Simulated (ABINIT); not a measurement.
## Worked example: self-consistent single point of TiNbC₂ (R-3m, 4 atoms in the cell) in ABINIT

Computed with PBEsol, norm-conserving pseudopotentials (PseudoDojo nc-sr-04 PBEsol standard) (plane waves; ABINIT).

Input:

```
# TiNbC2, PseudoDojo nc-sr-04 PBEsol standard
pp_dirpath "./"
pseudos "Ti.upf, Nb.upf, C.upf"
acell 10.2190040126 10.2190040126 10.2190040126
rprim
         0.2894447260    0.1671109905    0.9424943859
        -0.2894447260    0.1671109905    0.9424943859
        -0.0000000000   -0.3342219810    0.9424943859
natom 4
ntypat 3
znucl 22 41 6
typat 1 2 3 3
xred
         0.5000000000    0.5000000000    0.5000000000
         0.0000000000    0.0000000000    0.0000000000
         0.7524260000    0.7524260000    0.7524260000
         0.2475740000    0.2475740000    0.2475740000
ecut 42 Ha
occopt 7
tsmear 0.05 eV
nband 23
kptopt 1
ngkpt 8 8 8
nshiftk 1
shiftk 0 0 0
nstep 100
tolvrs 1.0e-10
prtwf 0
prtden 0
enunit 1
```

Output, abridged:

```
 Symmetries : space group R-3 m (#166); Bravais hR (rhombohedral)

 -outvars: echo values of preprocessed input variables --------
            acell      1.0219004013E+01  1.0219004013E+01  1.0219004013E+01 Bohr
             ecut      4.20000000E+01 Hartree
           enunit           1
              ixc     -116133
         kptrlatt        8    0    0      0    8    0      0    0    8
          kptrlen      4.73253891E+01
            natom           4
            nband          23
            ngfft          60      60      60
             nkpt          65
            nstep         100
             nsym          12
           ntypat           3
           occopt           7
            rprim      2.8944472600E-01  1.6711099050E-01  9.4249438590E-01
                      -2.8944472600E-01  1.6711099050E-01  9.4249438590E-01
                      -0.0000000000E+00 -3.3422198100E-01  9.4249438590E-01
          spgroup         166
           tolvrs      1.00000000E-10
           tsmear      1.83746627E-03 Hartree
            typat      1  2  3  3
             xred      5.0000000000E-01  5.0000000000E-01  5.0000000000E-01
                       0.0000000000E+00  0.0000000000E+00  0.0000000000E+00
                       7.5242600000E-01  7.5242600000E-01  7.5242600000E-01
                       2.4757400000E-01  2.4757400000E-01  2.4757400000E-01
            znucl       22.00000   41.00000    6.00000

== DATASET  1 ==================================================================

 Real(R)+Recip(G) space primitive vectors, cartesian coordinates (Bohr,Bohr^-1):
 R(1)=  2.9578368  1.7077079  9.6313539  G(1)=  0.1690425  0.0975967  0.0346092
 R(2)= -2.9578368  1.7077079  9.6313539  G(2)= -0.1690425  0.0975967  0.0346092
 R(3)=  0.0000000 -3.4154158  9.6313539  G(3)=  0.0000000 -0.1951934  0.0346092
 Unit cell volume ucvol=  2.9189482E+02 bohr^3
 Angles (23,13,12)=  3.36494310E+01  3.36494310E+01  3.36494310E+01 degrees

 getcut: wavevector=  0.0000  0.0000  0.0000  ngfft=  60  60  60
         ecut(hartree)=     42.000   => boxcut(ratio)=   2.01258

12 -116133 2 -1 1586                          pspcod,pspxc,lmax,lloc,mmax
     nproj     2     2     2

12 -116133 2 -1 1660                          pspcod,pspxc,lmax,lloc,mmax
     nproj     2     2     2

12 -116133 1 -1 1248                          pspcod,pspxc,lmax,lloc,mmax
     nproj     2     2     0

   1.29145253E+03                                ecore*ucvol(ha*bohr**3)

_setup2: Arith. and geom. avg. npw (full set) are    3794.221    3794.208

--- !BeginCycle
solver: {iscf: 7, nstep: 100, nline: 4, wfoptalg: 0, }
tolerances: {tolvrs: 1.00E-10, }
...

     iter   Etot(hartree)      deltaE(h)  residm     vres2
 ETOT  1  -132.93794978041    -1.329E+02 1.642E-01 1.095E+04
 ETOT  2  -131.71995842681     1.218E+00 9.938E-02 2.410E+04
 ETOT  3  -133.49622485657    -1.776E+00 3.653E-02 6.546E+03
 ETOT  4  -133.67800100701    -1.818E-01 1.803E-02 3.341E+01
 ETOT  5  -133.67854403314    -5.430E-04 8.607E-03 3.101E+01
 ETOT  6  -133.67872589832    -1.819E-04 7.182E-03 5.990E+01
   [... 5 lines left out ...]
 ETOT 12  -133.68044922933    -1.883E-09 1.041E-03 2.276E-06
 ETOT 13  -133.68044922945    -1.191E-10 1.124E-03 1.510E-08
 ETOT 14  -133.68044922946    -8.015E-12 7.573E-04 6.512E-09
 ETOT 15  -133.68044922946    -2.274E-12 8.034E-04 4.767E-10
 ETOT 16  -133.68044922946    -3.439E-12 5.386E-04 9.746E-11

 At SCF step   16       vres2   =  9.75E-11 < tolvrs=  1.00E-10 =>converged.

 Cartesian components of stress tensor (hartree/bohr^3)
  sigma(1 1)=  3.04842724E-04  sigma(3 2)=  0.00000000E+00
  sigma(2 2)=  3.04842719E-04  sigma(3 1)=  0.00000000E+00
  sigma(3 3)=  2.91961855E-04  sigma(2 1)=  0.00000000E+00

 ----iterations are completed or convergence reached----

 reduced coordinates (array xred) for    4 atoms
       0.500000000000      0.500000000000      0.500000000000
       0.000000000000      0.000000000000      0.000000000000
       0.752426000000      0.752426000000      0.752426000000
       0.247574000000      0.247574000000      0.247574000000
 cartesian forces (eV/Angstrom) at end:
    1     -0.00000000000000    -0.00000000000000    -0.00000000000000
    2     -0.00000000000000    -0.00000000000000    -0.00000000000000
    3     -0.00000000000000    -0.00000000000000    -0.19086216056597
    4     -0.00000000000000     0.00000000000000     0.19086216056597
 frms,max,avg= 7.7919151E-02 1.9086216E-01   0.000E+00  0.000E+00  0.000E+00 e/A
 length scales= 10.219004012600 10.219004012600 10.219004012600 bohr
              =  5.407664017958  5.407664017958  5.407664017958 angstroms
 Fermi (or HOMO) energy (eV) =  13.07491   Average Vxc (eV)= -13.22644
 Eigenvalues (   eV  ) for nkpt=  65  k points:
 kpt#   1, nband= 23, wtk=  0.00195, kpt=  0.0000  0.0000  0.0000 (reduced coord)
 -43.82878  -42.30450  -20.32163  -20.05566  -20.05566  -18.46097  -18.12618  -18.12618
   0.06874    3.65272    6.18243    8.86065    8.86065   12.57260   12.57260   12.64092
  13.62330   13.62330   13.64768   13.98051   13.98051   15.39677   15.39678
 prteigrs : prtvol=0 or 1, do not print more k-points.

--- !EnergyTerms
comment             : Components of total free energy in Hartree
kinetic             :  4.92274197591155E+01
hartree             :  1.89121240065216E+01
xc                  : -2.58741580309116E+01
Ewald energy        : -1.07614129393333E+02
psp_core            :  4.42437633642891E+00
local_psp           : -8.07760659834193E+01
non_local_psp       :  8.02005823155585E+00
internal            : -1.33680375074042E+02
'-kT*entropy'       : -7.41554212888251E-05
total_energy        : -1.33680449229463E+02
total_energy_eV     : -3.63763001856016E+03
band_energy         : -9.94408020098292E+00
...

-Cartesian components of stress tensor (GPa)         [Pressure= -8.8425E+00 GPa]
- sigma(1 1)=  8.96878107E+00  sigma(3 2)=  0.00000000E+00
- sigma(2 2)=  8.96878092E+00  sigma(3 1)=  0.00000000E+00
- sigma(3 3)=  8.58981290E+00  sigma(2 1)=  0.00000000E+00

 Calculation completed.
```

The run converged in 16 iterations.

The starting cell comes from a database of computed structures (which also holds hypothetical and non-ambient phases and stackings), without a prior relaxation at this level. Spin polarisation is off. With a pressure of about -9 GPa the cell is away from its equilibrium volume at this level.

Cost on one core of a shared machine: roughly 4 min.
